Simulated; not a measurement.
**TeO2 with two functionals, isotropic strain +2.17 %**

The parent structure is TeO2 (space group P4_12_12, No. 92, to within 0.01 Å; a = 4.996 Å, b = 4.999 Å, c = 7.653 Å). The relaxations started from an orthorhombic P2_12_12_1 cell and became tetragonal at both levels.

(Cell as relaxed with PBE.)

Levels (PAW, earlier PAW set): PBE (420 eV, spin-orbit coupling left out); r2SCAN (500 eV, no SOC).

Each level relaxes its own structure.

```
base                  PBE    r2SCAN
---------------  --------  --------
volume per atom  15.93 Å³  15.08 Å³
band gap          2.90 eV   3.52 eV
```

The change: every lattice vector is stretched by 2.17 %; the atoms relax in the strained cell.

```tsv
quantity	PBE	r2SCAN
band gap	2.77 eV	3.45 eV
largest internal atomic displacement	0.082 Å	0.076 Å
energy relative to the base (free energy F)	+4.9 meV/atom	+6.8 meV/atom
```

PBE's band gap lies 0.671 eV below r2SCAN's; PBE's largest internal atomic displacement lies 0.006 Å above r2SCAN's; PBE's energy relative to the base lies 1.9 meV/atom below r2SCAN's. Neither level is exact; r2SCAN is the comparison here, not a measurement.

With Te present, leaving out spin-orbit coupling can change the band edges. No phonon test of stability was made.
